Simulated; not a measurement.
Band offsets of BeTe less AlAs at a (110) junction, both in the zinc blende type on the lattice of AlAs, plain interfaces, from a 7/7 superlattice relaxed at PBE. Every level ran on that geometry; hybrids on coarser meshes.

Levels used, each named beside its values: PBE (plane waves to 420 eV, PAW); HSE06 (plane waves to 420 eV, PAW). Geometries and values that name no level are of the first. Spin–orbit coupling is left out; with elements this heavy it can move edges by tenths of an eV. Its k-point mesh 6×4×1, Fermi–Dirac width 0.01 eV. HSE06 ran on meshes of its own (5×4×5, 4×3×1); its edges and gaps are taken over the mesh and over extra points off it, mostly where PBE has its edges.

```
level                     valence offset (eV)  conduction offset (eV)  alignment
------------------------  -------------------  ----------------------  ---------
PBE                                     +0.11                   +0.59    type II
HSE06 edges, PBE line-up                    …                       …          …
HSE06                                       …                       …          –
```

Question: Some entries are withheld; supply them.

Answer: 
- HSE06 edges, PBE line-up, valence offset (eV): +0.09
- HSE06 edges, PBE line-up, conduction offset (eV): +0.62
- HSE06 edges, PBE line-up, alignment: type II
- HSE06, valence offset (eV): +0.12
- HSE06, conduction offset (eV): +0.64

Against the last row, PBE's valence offset differs by -0.01 eV and its conduction offset by -0.05 eV (PBE less that row).
